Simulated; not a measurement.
The parent structure is PbTiO₃ in the cubic perovskite structure (space group Pm-3m, No. 221; a = 3.967 Å).

Method: Kohn–Sham DFT with the PBE functional, run with PAW and 420 eV plane waves, spin-orbit coupling left out, earlier PAW set.

Base values:

Density: 8.06 g/cm³
Band gap: 1.66 eV

Perturbation: cell and atoms relaxed at a pressure of 50 GPa.

### Question
How does this affect the density and band gap?

### Answer
The density grows by 1.683 g/cm³, from 8.06 g/cm³ to 9.75 g/cm³; the band gap falls by 0.38 eV (1.66 eV → 1.28 eV).

Spin-orbit coupling, missing from the scalar runs, can matter with Pb. Load acts through the strain it causes; cell and atoms are relaxed under it. No phonon test of stability was made. Competing high-pressure phases were not computed. All final runs are without spin polarisation. Many cubic perovskites are stable only at high temperature; tilts and polar distortions were not tested. This is not the structure that PbTiO3 has at room temperature and ambient pressure.
